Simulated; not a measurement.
**S on the C site (S_C) in 4H silicon carbide**

The numbers are results of PBE, PAW (plane waves to 420 eV), not measurements. The supercell holds 256 host sites (4×2×2 repeats of a cell of 16 atoms), with a 2×2×1 shifted k-point sampling for the final energies. Site at the start: the C(h) site. Finite-size correction: monopole term and site-potential alignment. Dielectric constants: PBE linear response of the host. Host gap at this level: 2.22 eV. A cell of this size leaves errors of a few tenths of an eV. Levels are measured in PBE's own, too narrow, gap. Spin–orbit coupling is left out. Each state is the lowest found from its start.

Formation energies E_f are given with the Fermi level at the valence-band maximum. Chemical conditions: C-rich (Δμ(C) = 0.00 eV, Δμ(S) = -0.83 eV, bounded by SiS2 (Ibam); only phases computed here count, gases as isolated molecules at 0 K); Si-rich (Δμ(C) = -0.41 eV, Δμ(S) = -1.03 eV, bounded by SiS2 (Ibam); only phases computed here count, gases as isolated molecules at 0 K). Reference phases: C: graphite, S: S8 molecule in a box.

Charges with a result: +2, +1, 0, −1. Others weren't obtained, and one of them could lie lower, also by skipping a charge.

| charge | moment (μB) | largest move off a lattice site (Å) | image correction with alignment (eV) | E_f, C-rich (eV) | E_f, Si-rich (eV) |
|---|---|---|---|---|---|
| +2 | not spin-polarised | 0.32 | 0.56 | 0.64 | 0.43 |
| +1† | 1.0 | 0.34 | 0.17 | – | – |
| 0* | not spin-polarised | 0.39 | – | – | – |
| −1* | 1.0 | 0.39 | – | – | – |

* At this level the carrier isn't localised at the defect: at charge 0 electrons occupy the conduction band; at charge −1 electrons occupy the conduction band. Such a state is shallow or no state of the defect, and this cell gives it no level.

† Not settled in this cell, so no level is given: charge +1: carriers not clearly localised.

No other site or start that was run ended lower by more than 0.1 eV.

Flagged in the runs: a doubtful potential alignment, a host whose relaxation on this sampling wasn't shown to rest.
